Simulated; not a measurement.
Start of a relaxation of ZrS2 on GaSe (ZrS2 octahedral (1T); layers strained to one cell):

```yaml
crystal:
  lattice:
    - [3.77091, 0.00000, 0.00000]
    - [-1.88546, 3.26571, 0.00000]
    - [0.00000, 0.00000, 28.80000]
  atoms:
    - { symbol: Se, position: [0.66667, 0.33333, 0.31250] }
    - { symbol: Ga, position: [0.33333, 0.66667, 0.35313] }
    - { symbol: Ga, position: [0.33333, 0.66667, 0.43854] }
    - { symbol: Se, position: [0.66667, 0.33333, 0.47917] }
    - { symbol: S, position: [0.33333, 0.66667, 0.58681] }
    - { symbol: Zr, position: [0.66667, 0.33333, 0.63715] }
    - { symbol: S, position: [0.00000, 0.00000, 0.68750] }
```

Calculation: PBE+D3(BJ) (plane waves to 420 eV, PAW). No spin–orbit coupling. Its k-point mesh 9×9×1, Fermi–Dirac width 0.01 eV. A dipole correction is on.

Held fixed: the whole cell; free forces relaxed under 0.012 eV/Å.

Problem. What does it relax into, and how much energy is released?

Solution. The energy falls by 0.029 eV, and the end has space group P3m1, which the start had and the run cannot lower; the largest move of an atom within the cell is 0.108 Å (S7).

```yaml
crystal:
  lattice:
    - [3.77091, 0.00000, 0.00000]
    - [-1.88546, 3.26571, 0.00000]
    - [0.00000, 0.00000, 28.80000]
  atoms:
    - { symbol: Se, position: [0.66667, 0.33333, 0.31388] }
    - { symbol: Ga, position: [0.33333, 0.66667, 0.35488] }
    - { symbol: Ga, position: [0.33333, 0.66667, 0.43978] }
    - { symbol: Se, position: [0.66667, 0.33333, 0.48063] }
    - { symbol: S, position: [0.33333, 0.66667, 0.58671] }
    - { symbol: Zr, position: [0.66667, 0.33333, 0.63518] }
    - { symbol: S, position: [0.00000, 0.00000, 0.68374] }
```
